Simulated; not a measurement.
The starting structures come from a database of crystals and need not be the phases stable at ambient conditions.

By PBEsol, the system below comes out a metal.

Crystal: Co (Fm-3m, fcc (Cu type), not sure to be the ambient phase, 1 atom a cell, 10.8 Å³ an atom, -9 GPa at this level); planes in its conventional cell. The ferromagnetic order is imposed.

The numbers are results of PBEsol (plane waves, PAW), not measurements.

Ballistic conductance counts the channels of both spins, as a mean over 0.1 eV about the Fermi level; spin-orbit coupling is left out.

| plane | area (Å²) | G/A (10¹⁵ S/m²) |
|---|---|---|
| (001) | 6.2 | 1.7 |
| (111) | 5.3 | ___ |

Q: What belongs in the gaps?

A: 
- (111), G/A (10¹⁵ S/m²): 1.6
